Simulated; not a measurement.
We consider ZrAl₃ (I4/mmm, No. 139), described by r²SCAN (plane waves, PAW).

Numerical settings: plane-wave cutoff 560 eV, 20×20×20 k mesh, Fermi–Dirac smearing 0.05 eV, scalar-relativistic PAW data made under PBE.

The volume scan:

```csv
V (Å³/atom),E − E_lowest (meV/atom),P (GPa)
16.542,10.11,4.87
16.887,2.44,2.31
17.232,0.00,0.00
17.576,2.30,-2.10
17.921,8.88,-3.99
```

Q: What bulk modulus B0 and pressure derivative B′ does a third-order Birch–Murnaghan fit give?

A: V0 = 17.231 Å³/atom, B0 = 110 GPa, B′ = 4.0 (fit to the energies at full precision).

Shape and atoms are relaxed at each volume.

Note: the bulk modulus comes from volumes at which shape and atoms were relaxed.

Static lattice: no zero-point or thermal effects.

It cost around 80 core-minutes (rough) of CPU time.
